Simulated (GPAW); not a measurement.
Worked example: self-consistent single point of Cr₃Fe (I4/mmm, 4 atoms in the cell) in GPAW.

Method of the run: PBEsol, GPAW PAW datasets PBEsol (made by gpaw-setup) (plane waves; GPAW).

```xyz
4
Lattice="-1.6931 1.6931 4.0361 1.6931 -1.6931 4.0361 1.6931 1.6931 -4.0361" Properties=species:S:1:pos:R:3 pbc="T T T"
Cr     0.0000     0.0000     4.0361
Cr     0.0000     1.6931     2.0180
Cr     1.6931     0.0000     2.0180
Fe     0.0000     0.0000     0.0000
```
Moments meant for the start (each program seeds them in its own way; μB, in the order of the atoms Cr Cr Cr Fe): 0.0 0.0 0.0 4.0.

Reference input (self-consistent single point, DFT LDA (Perdew-Wang 92), plane waves, GPAW PAW datasets LDA (gpaw-data 1.0.1)): spinpol = true; mode = pw; ecut = 850 eV; xc = LDA; kpts = 6 6 6; mesh shift (steps) = 0 0 0; occupations.name = fermi-dirac; occupations.width = 0.1 eV; nbands = -12; convergence.density = 1e-05 e/electron; symmetry.symmorphic = false; symmetry.tolerance = 0.0005. This run's input differs from it in these lines:

```diff
@@ -18,3 +18,3 @@
             mode={'name': 'pw', 'ecut': 850},
-            xc='LDA',
+            xc='PBEsol',
             kpts={'size': (6, 6, 6), 'gamma': True},
```

Its files differ too (potentials: GPAW PAW datasets PBEsol (made by gpaw-setup)).

Output (repeated stretches shortened):

```
     iter     time        total  log10-change:  magmom
                         energy   eigst   dens
iter:   1 --:--:--   -48.320972                   +4.0109
iter:   2 --:--:--   -44.190042   -0.74  -0.81    +2.0471
iter:   3 --:--:--   -41.967555   -0.87  -0.86    +1.1710
iter:   4 --:--:--   -60.898919   +0.14  -0.96    +1.2065
iter:   5 --:--:--   -42.042016   +0.18  -0.83    +1.0210
   [... 5 lines left out ...]
iter:  11 --:--:--   -38.961159   -2.81  -2.32    +1.1939
iter:  12 --:--:--   -38.977455   -3.49  -2.15    +1.1958
iter:  13 --:--:--   -38.951537   -3.21  -2.03    +1.1956
   [... lines left out ...]
iter:  17 --:--:--   -38.949354c  -4.50  -3.05    +1.2230
iter:  18 --:--:--   -38.950420c  -4.80  -3.09    +1.2449
iter:  19 --:--:--   -38.953387c  -4.07  -3.07    +1.3100
   [... 30 lines left out ...]
iter:  50 --:--:--   -38.960541c  -6.60  -3.76    +1.5772
iter:  51 --:--:--   -38.960511c  -6.80  -4.00    +1.5758
iter:  52 --:--:--   -38.960546c  -6.64  -4.44    +1.5765
iter:  53 --:--:--   -38.960518c  -6.72  -3.70    +1.5761
iter:  54 --:--:--   -38.960520c  -7.99c -4.50    +1.5762
iter:  55 --:--:--   -38.960502c  -7.57c -4.55    +1.5753
iter:  56 --:--:--   -38.960533c  -7.54c -5.14c   +1.5771
Converged after 56 iterations.

Dipole moment: (0.000000, -0.000000, 0.000004) |e|*Ang

Total magnetic moment: (0.000000, 0.000000, 1.577123)
Local magnetic moments:
   0 Cr ( 0.000000,  0.000000,  0.170421)
   1 Cr ( 0.000000,  0.000000,  0.075955)
   2 Cr ( 0.000000,  0.000000,  0.075955)
   3 Fe ( 0.000000,  0.000000,  1.202923)

Energy contributions relative to reference atoms: (reference = -120246.521934)

Kinetic:        -48.599363
Potential:      +30.580063
External:        +0.000000
XC:             -21.595713
Entropy (-ST):   -0.206232
Local:           +0.757596
SIC:             +0.000000
--------------------------
Free energy:    -39.063648
Extrapolated:   -38.960533

Spin contamination: 0.052289 electrons
Showing only first 2 kpts
                      Up                     Down
   [... lines left out ...]
Fermi level: 10.72292
No gap
   [... lines left out ...]
Energy (eV): -38.960533

Forces in eV/Ang:
  0 Cr    0.00000    0.00000    0.00000
  1 Cr    0.00000    0.00000    0.00000
  2 Cr    0.00000   -0.00000    0.00000
  3 Fe    0.00000    0.00000    0.00000

Stress tensor:
     0.043075     0.000000     0.000000
     0.000000     0.043075     0.000000
     0.000000     0.000000     0.085681
Stress (GPa, Voigt): [ 6.9013  6.9013 13.7275  0.      0.      0.    ]
```

The run converged in 56 iterations. GPAW prints stress with tension positive. Against the reference run the pressure goes from -18.72 to -9.18 GPa and the size of the net moment goes from 0.23 to 0.39 μB/atom.

The starting cell comes from a database of computed structures (which also holds hypothetical and non-ambient phases and stackings), without a prior relaxation at this level. Only one magnetic start was run, with the moment on Fe alone; it ended with small Cr moments parallel to that of Fe. Orders with Cr moments antiparallel to Fe or to each other were not tried, so this need not be the magnetic ground state. With a pressure of about -9 GPa the cell is away from its equilibrium volume at this level.

Cost on one core of a shared machine: roughly 6 min.
